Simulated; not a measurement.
The Bader charge of B in a series of structures.

Cell A: a slab of Si (diamond, Fd-3m) cut along (100), 72 atoms, rectangular cell of 7.67 × 15.33 Å (117.6 Å²), symmetry Pm within 0.02 Å, 12.8 Å thick under 15 Å of vacuum, in-plane vectors held at the crystal's; planes from bottom to top: H8 | Si8H8 | Si8 × 4 | Si4 × 2 | H | B2H4 | H, its two faces unlike (dipole correction applied); added, foreign or displaced atoms, above the top plane and below the bottom plane and within the planes: four times Si2 bound through Si to 2 Si at 2.34 Å; four times H bound to 1 Si at 1.51 Å; 12 times H bound to 1 Si at 1.50 Å; B2H6 with no bond to the solid; spin state with PBE: run without spin, k-point mesh 3×2×1.
```yaml
crystal:
  lattice:
    - [7.66708, 0.00000, 0.00000]
    - [0.00000, 15.33416, 0.00000]
    - [0.00000, 0.00000, 28.20940]
  atoms:
    - { symbol: Si, position: [0.99826, 0.00285, 0.31648] }
    - { symbol: Si, position: [0.00224, 0.25818, 0.31521] }
    - { symbol: Si, position: [0.00201, 0.50302, 0.31647] }
    - { symbol: Si, position: [0.99815, 0.75828, 0.31534] }
    - { symbol: Si, position: [0.50174, 0.00285, 0.31648] }
    - { symbol: Si, position: [0.49776, 0.25818, 0.31521] }
    - { symbol: Si, position: [0.49799, 0.50302, 0.31647] }
    - { symbol: Si, position: [0.50185, 0.75828, 0.31534] }
    - { symbol: Si, position: [0.25000, 0.97662, 0.36052] }
    - { symbol: Si, position: [0.25000, 0.23475, 0.36161] }
    - { symbol: Si, position: [0.25000, 0.47687, 0.36213] }
    - { symbol: Si, position: [0.25000, 0.73519, 0.36007] }
    - { symbol: Si, position: [0.75000, 0.97681, 0.36206] }
    - { symbol: Si, position: [0.75000, 0.23533, 0.35977] }
    - { symbol: Si, position: [0.75000, 0.47667, 0.36034] }
    - { symbol: Si, position: [0.75000, 0.73462, 0.36152] }
    - { symbol: Si, position: [0.25000, 0.10519, 0.40475] }
    - { symbol: Si, position: [0.25000, 0.35572, 0.41414] }
    - { symbol: Si, position: [0.25000, 0.60765, 0.40463] }
    - { symbol: Si, position: [0.25000, 0.85592, 0.41232] }
    - { symbol: Si, position: [0.75000, 0.10784, 0.40438] }
    - { symbol: Si, position: [0.75000, 0.35593, 0.41209] }
    - { symbol: Si, position: [0.75000, 0.60513, 0.40463] }
    - { symbol: Si, position: [0.75000, 0.85559, 0.41406] }
    - { symbol: Si, position: [0.99948, 0.10998, 0.45129] }
    - { symbol: Si, position: [0.99728, 0.35898, 0.46253] }
    - { symbol: Si, position: [0.99996, 0.60987, 0.45136] }
    - { symbol: Si, position: [0.00222, 0.85878, 0.46261] }
    - { symbol: Si, position: [0.50052, 0.10998, 0.45129] }
    - { symbol: Si, position: [0.50272, 0.35898, 0.46253] }
    - { symbol: Si, position: [0.50004, 0.60987, 0.45136] }
    - { symbol: Si, position: [0.49778, 0.85878, 0.46261] }
    - { symbol: Si, position: [0.01547, 0.99154, 0.50557] }
    - { symbol: Si, position: [0.98255, 0.22727, 0.50632] }
    - { symbol: Si, position: [0.98342, 0.49153, 0.50570] }
    - { symbol: Si, position: [0.01666, 0.72702, 0.50640] }
    - { symbol: Si, position: [0.48453, 0.99154, 0.50557] }
    - { symbol: Si, position: [0.51745, 0.22727, 0.50632] }
    - { symbol: Si, position: [0.51658, 0.49153, 0.50570] }
    - { symbol: Si, position: [0.48334, 0.72702, 0.50640] }
    - { symbol: Si, position: [0.25000, 0.02537, 0.55745] }
    - { symbol: Si, position: [0.25000, 0.17137, 0.53202] }
    - { symbol: Si, position: [0.25000, 0.54698, 0.53227] }
    - { symbol: Si, position: [0.25000, 0.69219, 0.55876] }
    - { symbol: Si, position: [0.75000, 0.04769, 0.53259] }
    - { symbol: Si, position: [0.75000, 0.19311, 0.55922] }
    - { symbol: Si, position: [0.75000, 0.52483, 0.55830] }
    - { symbol: Si, position: [0.75000, 0.67055, 0.53249] }
    - { symbol: H, position: [0.99773, 0.10105, 0.31447] }
    - { symbol: H, position: [0.99476, 0.97370, 0.26586] }
    - { symbol: H, position: [0.00372, 0.35464, 0.30627] }
    - { symbol: H, position: [0.00643, 0.21774, 0.26700] }
    - { symbol: H, position: [0.00235, 0.60120, 0.31432] }
    - { symbol: H, position: [0.00600, 0.47355, 0.26591] }
    - { symbol: H, position: [0.99628, 0.85484, 0.30668] }
    - { symbol: H, position: [0.99468, 0.71816, 0.26703] }
    - { symbol: H, position: [0.50227, 0.10105, 0.31447] }
    - { symbol: H, position: [0.50524, 0.97370, 0.26586] }
    - { symbol: H, position: [0.49628, 0.35464, 0.30627] }
    - { symbol: H, position: [0.49357, 0.21774, 0.26700] }
    - { symbol: H, position: [0.49765, 0.60120, 0.31432] }
    - { symbol: H, position: [0.49400, 0.47355, 0.26591] }
    - { symbol: H, position: [0.50372, 0.85484, 0.30668] }
    - { symbol: H, position: [0.50532, 0.71816, 0.26703] }
    - { symbol: B, position: [0.25000, 0.07376, 0.68432] }
    - { symbol: B, position: [0.25000, 0.18791, 0.68219] }
    - { symbol: H, position: [0.25000, 0.13391, 0.71833] }
    - { symbol: H, position: [0.25000, 0.12867, 0.64833] }
    - { symbol: H, position: [0.38625, 0.03586, 0.68525] }
    - { symbol: H, position: [0.11375, 0.03586, 0.68525] }
    - { symbol: H, position: [0.38629, 0.22589, 0.68095] }
    - { symbol: H, position: [0.11371, 0.22589, 0.68095] }
```

Cell B: a slab of Si (diamond, Fd-3m) cut along (100), 68 atoms, rectangular cell of 7.67 × 15.33 Å (117.6 Å²), symmetry P1 within 0.02 Å, 9.4 Å thick under 16 Å of vacuum, in-plane vectors held at the crystal's; planes from bottom to top: H8 | Si8H8 | Si8 × 4 | Si8BH | H2, its two faces unlike (dipole correction applied); added, foreign or displaced atoms, above the top plane and below the bottom plane and within the planes: SiBH2 bound through Si to 3 Si at 2.39–2.45 Å; Si bound to 3 Si at 2.34–2.35 Å; Si bound to 3 Si at 2.36–2.40 Å; Si2 bound through Si to 2 Si at 2.34 Å; 13 times H bound to 1 Si at 1.50 Å; four times H bound to 1 Si at 1.51 Å; spin state with PBE: run without spin, k-point mesh 3×2×1.
```xyz
68
Lattice="7.6671 0.0000 0.0000 0.0000 15.3342 0.0000 0.0000 0.0000 25.4374" Properties=species:S:1:pos:R:3 pbc="T T T"
Si     0.0639    -0.1349     8.9617
Si     0.0912     3.7096     9.0363
Si     0.0860     7.4764     8.9209
Si     0.0664    11.4380     8.9198
Si     3.9263    -0.1382     8.9468
Si     3.9050     3.7543     8.9584
Si     3.8960     7.4915     8.9218
Si     3.9191    11.4156     8.8791
Si     1.9999     0.2246    10.2117
Si     2.0216     4.1485    10.2719
Si     1.9898     7.8614    10.2147
Si     2.0109    11.8124    10.1538
Si     5.8239     0.2157    10.2607
Si     5.8090     4.1298    10.2470
Si     5.8257     7.8434    10.1834
Si     5.8073    11.7961    10.1892
Si     2.0325     2.1619    11.5046
Si     2.0002     6.0249    11.7167
Si     1.9889     9.8534    11.4198
Si     2.0189    13.6615    11.6182
Si     5.8034     2.1721    11.5269
Si     5.8211     6.0051    11.6734
Si     5.8235     9.8114    11.4207
Si     5.7962    13.6427    11.6656
Si     0.0903     2.2594    12.7753
Si     0.0600     5.9765    13.0784
Si     0.0734     9.8016    12.7448
Si     0.0914    13.5527    12.9714
Si     3.9118     2.0968    12.8879
Si     3.9268     5.9425    13.0910
Si     3.9054     9.7687    12.7383
Si     3.8896    13.6060    13.0866
Si     0.1399     0.3002    14.0397
Si    -0.0079     3.9809    14.3408
Si    -0.0514     8.0033    14.2942
Si     0.2122    11.5986    14.3035
Si     3.8572     0.2540    14.4223
Si     3.9860     3.9246    14.3377
Si     4.0328     7.9799    14.3007
Si     3.7900    11.5688    14.2766
Si     1.9122     1.0415    15.5632
Si     1.9825     3.4339    15.4705
Si     1.9924     8.8590    15.0386
Si     2.0076    11.0909    15.7763
Si     5.9312     1.1993    15.1877
Si     5.8311     3.4849    15.7704
Si     5.8265     8.5131    15.7753
Si     5.8362    10.7349    15.0367
H      0.0301     0.4574     7.5887
H      0.0586    13.7133     8.7415
H      0.1005     4.1139     7.5953
H      0.1002     2.2018     9.0124
H      0.1012     8.0881     7.5559
H      0.0997     5.9938     8.6852
H      0.0407    11.9250     7.5049
H      0.0703     9.9344     8.8174
H      3.9597     0.4521     7.5732
H      3.9347    13.7101     8.7308
H      3.9001     4.2136     7.5345
H      3.8936     2.2492     8.8818
H      3.8808     8.0740     7.5443
H      3.8809     6.0068     8.7110
H      3.9422    11.9243     7.4723
H      3.9161     9.9151     8.7634
B      0.1964     0.1840    16.1627
H     -0.4730     0.9495    16.8579
H      0.0894    14.3393    16.3706
H      1.9744     3.9116    16.8954
```

All numbers come from an electronic-structure code, plane waves with PAW, the program's default PAW set, cutoff 420 eV. The structures are at rest with PBE+D3(BJ), within the held lattices; other levels are single points on them. Neutral cells; Fermi-Dirac smearing of at most 0.05 eV in the solids, energies taken to zero width. The lattices are those relaxed with PBE+D3(BJ), so at other levels the solids can be strained. Larger cells are relaxed from a start prepared with the learned potential CHGNet, on a coarser mesh till forces fall under 0.03 eV/Å, which some starts already meet. No structure search was made; lower ones may exist. No correction for cell size. A dispersion term ran beside these levels; it doesn't touch the electrons. Electrons of density maxima off the nuclei are shared among the atoms. Mean over the atoms, with the range where they differ; positive means electrons lost.

**Question.** Predict the Bader charge of B (e) of each cell with PBE.

**Answer.** 
```
system   PBE
------  ----
A       1.75
B       0.30
```

With PBE the value of A exceeds that of B by 1.45 e.
